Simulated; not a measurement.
A 54-atom cell of Mg on the Mo site in bcc Mo, charge 0, off equilibrium (a step of a relaxation that overshot and lies higher in energy than the start). Level of theory: PBE, PAW (plane waves to 420 eV). 4×4×4 shifted k-points, no spin polarisation. The relaxation began from host sites. No random moves were made, so the site's symmetry is held.

```
54
Lattice="9.482 0.000 0.000 0.000 9.482 0.000 0.000 0.000 9.482" Properties=species:S:1:pos:R:3 pbc="T T T"
Mg     0.000     0.000     0.000
Mo     1.680     1.680     1.680
Mo     0.000     0.000     3.054
Mo     1.568     1.568     4.741
Mo     0.000     0.000     6.428
Mo     1.680     1.680     7.802
Mo     0.000     3.054     0.000
Mo     1.568     4.741     1.568
Mo     0.000     3.182     3.182
Mo     1.576     4.741     4.741
Mo     0.000     3.182     6.300
Mo     1.568     4.741     7.914
Mo     0.000     6.428     0.000
Mo     1.680     7.802     1.680
Mo     0.000     6.300     3.182
Mo     1.568     7.914     4.741
Mo     0.000     6.300     6.300
Mo     1.680     7.802     7.802
Mo     3.054     0.000     0.000
Mo     4.741     1.568     1.568
Mo     3.182     0.000     3.182
Mo     4.741     1.576     4.741
Mo     3.182     0.000     6.300
Mo     4.741     1.568     7.914
Mo     3.182     3.182     0.000
Mo     4.741     4.741     1.576
Mo     3.175     3.175     3.175
Mo     4.741     4.741     4.741
Mo     3.175     3.175     6.307
Mo     4.741     4.741     7.907
Mo     3.182     6.300     0.000
Mo     4.741     7.914     1.568
Mo     3.175     6.307     3.175
Mo     4.741     7.907     4.741
Mo     3.175     6.307     6.307
Mo     4.741     7.914     7.914
Mo     6.428     0.000     0.000
Mo     7.802     1.680     1.680
Mo     6.300     0.000     3.182
Mo     7.914     1.568     4.741
Mo     6.300     0.000     6.300
Mo     7.802     1.680     7.802
Mo     6.300     3.182     0.000
Mo     7.914     4.741     1.568
Mo     6.307     3.175     3.175
Mo     7.907     4.741     4.741
Mo     6.307     3.175     6.307
Mo     7.914     4.741     7.914
Mo     6.300     6.300     0.000
Mo     7.802     7.802     1.680
Mo     6.307     6.307     3.175
Mo     7.914     7.914     4.741
Mo     6.307     6.307     6.307
Mo     7.802     7.802     7.802
```

Which atoms (counted from 1) feel the largest forces, and how much energy is released from this frame to the end of the relaxation?


| atom | Fx | Fy | Fz | size (eV/Å) |
|---|---|---|---|---|
| Mo2 | -1.16 | -1.16 | -1.16 | 2.00 |
| Mo6 | -1.16 | -1.16 | 1.16 | 2.00 |
| Mo14 | -1.16 | 1.16 | -1.16 | 2.00 |
| Mo18 | -1.16 | 1.16 | 1.16 | 2.00 |
| Mo50 | 1.16 | 1.16 | -1.16 | 2.00 |
| Mo54 | 1.16 | 1.16 | 1.16 | 2.00 |
| Mo42 | 1.16 | -1.16 | 1.16 | 2.00 |
| Mo38 | 1.16 | -1.16 | -1.16 | 2.00 |
From this overshot frame, relaxation lowers the energy by 1.40 eV. Counted from the host sites, it lowers it by only 0.22 eV.
